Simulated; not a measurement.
Cell and atoms of molten Ge48: The frame is taken from the liquid, at a set temperature of 1400 K (mean kinetic temperature of the stretch 1294 K), run with the CHGNet potential and a short-range wall. The volume is set by the preparation, not predicted. It is a model cell: composition and starting density were chosen by hand, and all elements were melted together. Levels lie close to the Fermi energy in this frame, and no moments were tried. The stretch lasted under a few ps.

```yaml
crystal:
  lattice:
    - [10.59099, 0.00000, 0.00000]
    - [0.00000, 10.59099, 0.00000]
    - [0.00000, 0.00000, 10.59099]
  atoms:
    - { symbol: Ge, position: [0.69932, 0.59566, 0.47330] }
    - { symbol: Ge, position: [0.63393, 0.68306, 0.68482] }
    - { symbol: Ge, position: [0.47249, 0.43646, 0.43319] }
    - { symbol: Ge, position: [0.38838, 0.13899, 0.10249] }
    - { symbol: Ge, position: [0.50811, 0.97899, 0.24460] }
    - { symbol: Ge, position: [0.33691, 0.65623, 0.60776] }
    - { symbol: Ge, position: [0.00063, 0.39758, 0.80347] }
    - { symbol: Ge, position: [0.05266, 0.83975, 0.59818] }
    - { symbol: Ge, position: [0.72485, 0.33585, 0.54432] }
    - { symbol: Ge, position: [0.07199, 0.93526, 0.91906] }
    - { symbol: Ge, position: [0.07749, 0.80420, 0.32136] }
    - { symbol: Ge, position: [0.54810, 0.27097, 0.73025] }
    - { symbol: Ge, position: [0.25865, 0.46936, 0.84319] }
    - { symbol: Ge, position: [0.99567, 0.30970, 0.03586] }
    - { symbol: Ge, position: [0.24743, 0.84464, 0.15771] }
    - { symbol: Ge, position: [0.22444, 0.31337, 0.08170] }
    - { symbol: Ge, position: [0.13106, 0.60035, 0.60249] }
    - { symbol: Ge, position: [0.85780, 0.90883, 0.02341] }
    - { symbol: Ge, position: [0.74265, 0.03816, 0.52073] }
    - { symbol: Ge, position: [0.93078, 0.55485, 0.14363] }
    - { symbol: Ge, position: [0.04297, 0.10398, 0.14214] }
    - { symbol: Ge, position: [0.36332, 0.29381, 0.28013] }
    - { symbol: Ge, position: [0.52675, 0.60108, 0.19538] }
    - { symbol: Ge, position: [0.09905, 0.39098, 0.37639] }
    - { symbol: Ge, position: [0.75388, 0.89326, 0.74526] }
    - { symbol: Ge, position: [0.62163, 0.42628, 0.99074] }
    - { symbol: Ge, position: [0.65178, 0.79680, 0.33062] }
    - { symbol: Ge, position: [0.83987, 0.55566, 0.93134] }
    - { symbol: Ge, position: [0.26482, 0.99633, 0.40449] }
    - { symbol: Ge, position: [0.15276, 0.53089, 0.18877] }
    - { symbol: Ge, position: [0.87035, 0.99983, 0.27177] }
    - { symbol: Ge, position: [0.87948, 0.71586, 0.30288] }
    - { symbol: Ge, position: [0.85318, 0.23959, 0.31501] }
    - { symbol: Ge, position: [0.65433, 0.47530, 0.76093] }
    - { symbol: Ge, position: [0.08533, 0.03339, 0.71335] }
    - { symbol: Ge, position: [0.44232, 0.87350, 0.52397] }
    - { symbol: Ge, position: [0.58765, 0.76621, 0.04952] }
    - { symbol: Ge, position: [0.16346, 0.23925, 0.57988] }
    - { symbol: Ge, position: [0.92580, 0.21908, 0.64843] }
    - { symbol: Ge, position: [0.77927, 0.21976, 0.83272] }
    - { symbol: Ge, position: [0.38273, 0.78117, 0.89734] }
    - { symbol: Ge, position: [0.43080, 0.56202, 0.96884] }
    - { symbol: Ge, position: [0.59723, 0.17259, 0.23772] }
    - { symbol: Ge, position: [0.52309, 0.00964, 0.73860] }
    - { symbol: Ge, position: [0.53676, 0.13826, 0.49882] }
    - { symbol: Ge, position: [0.73984, 0.40760, 0.20924] }
    - { symbol: Ge, position: [0.95570, 0.77872, 0.81148] }
    - { symbol: Ge, position: [0.33152, 0.67568, 0.30975] }
```

Level of theory: PBE, scalar-relativistic without spin-orbit coupling (plane waves to 420 eV, PAW). Sampling: one k-point at (1/4, 1/4, 1/4); Fermi-Dirac width 0.1 eV; no spin polarisation. One k-point is coarse where levels lie close to the Fermi energy, as here: forces can move by some tenths of an eV/Å on a denser mesh.

Question: What static pressure (without the ions' kinetic part) does the frame have on this sampling and cutoff?

Answer: 0.43 GPa

Question: What forces act on the atoms?

Answer: 
```csv
atom,Fx,Fy,Fz
Ge1,0.13,-0.34,-0.44
Ge2,-0.35,1.65,-0.24
Ge3,0.15,0.65,0.32
Ge4,-0.05,-0.70,-0.99
Ge5,-1.25,-3.13,0.24
Ge6,2.53,0.54,-0.01
Ge7,0.19,0.52,0.23
Ge8,0.20,-0.80,-1.25
Ge9,-0.23,-0.03,-0.36
Ge10,1.57,0.78,1.97
Ge11,1.04,1.23,0.97
Ge12,-0.43,-0.66,0.01
Ge13,-0.50,-0.31,-0.64
Ge14,-1.08,0.40,-0.45
Ge15,0.34,0.87,-0.74
Ge16,0.38,0.79,-0.43
Ge17,-2.46,-0.86,-0.21
Ge18,-0.87,0.22,0.27
Ge19,1.20,-0.89,0.29
Ge20,-0.44,-0.38,0.09
Ge21,0.57,-0.66,-0.11
Ge22,-0.58,0.08,0.79
Ge23,0.45,-1.22,1.04
Ge24,-0.05,-0.37,0.65
Ge25,-0.76,0.26,-0.31
Ge26,0.18,-0.90,0.42
Ge27,-0.35,0.46,0.25
Ge28,0.23,0.59,-1.08
Ge29,-0.14,0.08,-0.22
Ge30,1.14,-0.03,-0.06
Ge31,-0.40,-0.73,0.39
Ge32,-1.60,-0.52,0.34
Ge33,0.82,-0.22,0.71
Ge34,0.55,-0.07,-0.09
Ge35,0.31,1.01,-0.51
Ge36,0.27,0.01,0.20
Ge37,0.37,1.27,-0.84
Ge38,0.16,0.18,-0.37
Ge39,0.15,-0.50,-0.54
Ge40,-0.20,-0.27,0.63
Ge41,-0.08,0.43,-0.16
Ge42,-0.04,0.04,0.21
Ge43,1.17,2.42,0.10
Ge44,0.09,-0.56,-0.37
Ge45,-0.82,0.75,-0.06
Ge46,-0.43,1.21,-0.36
Ge47,-0.93,-1.93,-0.24
Ge48,-0.16,-0.39,0.98
```
(forces in eV/Å)
